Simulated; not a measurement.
Consider interstitial P in silicon, charge state -1. These are PBE, PAW (plane waves to 420 eV) values and carry that method's errors.

Cell of 64 host sites held at the relaxed PBE lattice; a 2×2×2 k-point mesh shifted by half a step; Fermi-Dirac width 0.01 eV, spin-restricted; finite-size errors left in. Energies are static. The charge state is imposed; whether it is stable for some Fermi level was not computed. Sites that were not tried may lie lower.

Barriers: single points on a 3×3×3 k-point mesh shifted by half a step at the bands' geometries.

The step: one P atom jumps by itself; the atom moves 1.26 Å along (0.00, -0.16, 0.16) of the unit cell; the moving atom starts with neighbours 2 Si at 2.18, 2 Si at 2.57 Å and ends with 2 Si at 2.18, 2 Si at 2.57 Å.

What is the computed migration barrier of this step (PBE, PAW)?

10 kJ/mol, the same both ways. At the saddle the moving atom has neighbours Si at 2.16, Si at 2.20, Si at 2.61 Å. The saddle point's order was not checked, and it lies on a symmetry element of the cell, where a band can be held.
